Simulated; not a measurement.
**Quick settings and what they miss: SrBi₃ (Pm-3m, 4 atoms in the cell)**

Self-consistent single point.

```xyz
4
Lattice="4.9572 0.0000 0.0000 0.0000 4.9572 0.0000 0.0000 0.0000 4.9572" Properties=species:S:1:pos:R:3 pbc="T T T"
Sr     0.0000     0.0000     0.0000
Bi     2.4786     2.4786     0.0000
Bi     0.0000     2.4786     2.4786
Bi     2.4786     0.0000     2.4786
```

Method: LDA (PW92), default PAW files made with PBE (plane waves).

Base settings: basis.ecutwfc = 30.9 Ry; kpoints.mp_grid.grid = 5 5 5; hamiltonian.xc = lda; hamiltonian.pseudopotentials = {kind: paw} (the program's default PAW files); scf.occupations.method = cold; scf.occupations.width = 0.0073 Ry.

Tight run (finer mesh or higher cutoff; not a proven limit): basis.ecutwfc: 30.9 Ry → 43.4 Ry; kpoints.mp_grid.grid: 5 5 5 → 7 7 7; scf.convergence.dr2_threshold: default (1e-07 eV) → 1e-09 eV. It gave Fermi level (on the code's own zero) 11.18 eV; pressure -0.65 GPa.

Quick runs, as changes from the base:
- A: the base itself
- B: basis.ecutwfc: 30.9 Ry → 18.4 Ry; kpoints.mp_grid.grid: 5 5 5 → 6 6 6; scf.occupations.method: cold → fermi_dirac; scf.occupations.width: 0.0073 Ry → 0.02 Ry; scf.convergence.dr2_threshold: default (1e-07 eV) → 0.001 eV
- C: basis.ecutwfc: 30.9 Ry → 24.6 Ry; kpoints.mp_grid.grid: 5 5 5 → 2 2 2
- D: basis.ecutwfc: 30.9 Ry → 21.7 Ry; kpoints.mp_grid.grid: 5 5 5 → 4 4 4
- E: basis.ecutwfc: 30.9 Ry → 15.4 Ry; kpoints.mp_grid.grid: 5 5 5 → 4 4 4
- F: basis.ecutwfc: 30.9 Ry → 18.4 Ry; kpoints.mp_grid.grid: 5 5 5 → 3 3 3; scf.convergence.dr2_threshold: default (1e-07 eV) → 0.001 eV

Energies are extrapolated to zero smearing width, which holds to low order in the width alone.

The count of work is k-points × plane waves × bands × iterations; it is no time. 

Pressures in the table are the program's without its Pulay estimate, at a fixed set of plane waves; the tight run's value above holds the estimate.

The starting cell comes from a database of computed structures (which also holds hypothetical and non-ambient phases and stackings), without a prior relaxation at this level. Its lattice was rescaled by a random factor within 2.5 % of one.

```
run  energy less tight (meV/atom)  pressure less tight (GPa)  count of work / tight
---  ----------------------------  -------------------------  ---------------------
A                            -3.1                      -0.20                   0.26
B                           789.6                     -31.02                   0.25
C                            97.5                      -0.58                  0.076
D                            49.7                      -4.98                   0.15
E                          4518.9                    -139.92                  0.093
F                           864.3                     -31.61                  0.031
```

Among the runs at the tight run's level, the energy misses run from 3.1 to 4518.9 meV/atom.

Keys are those of the program.
